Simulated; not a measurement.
A. ZnS (zinc blende, F-43m)
B. rock salt RbCl
C. CdTe (zinc blende, F-43m)
D. SiO2 (rutile, P4_2/mnm)

Unless called populations, κ holds the coherence term between modes besides the Boltzmann populations.

Task: Rank these crystals by direction-averaged lattice thermal conductivity at 300 K, highest first (a three-phonon Boltzmann calculation with natural isotopes, DFT at the PBEsol level).

Result: D (81 W/(m K)), A (54 W/(m K)), C (8.9 W/(m K)), B (2.4 W/(m K))

 Spin-orbit coupling is not included.

The result is for a perfect infinite crystal and omits four-phonon processes.

The PAW data sets were generated under PBE and serve the other functionals too.
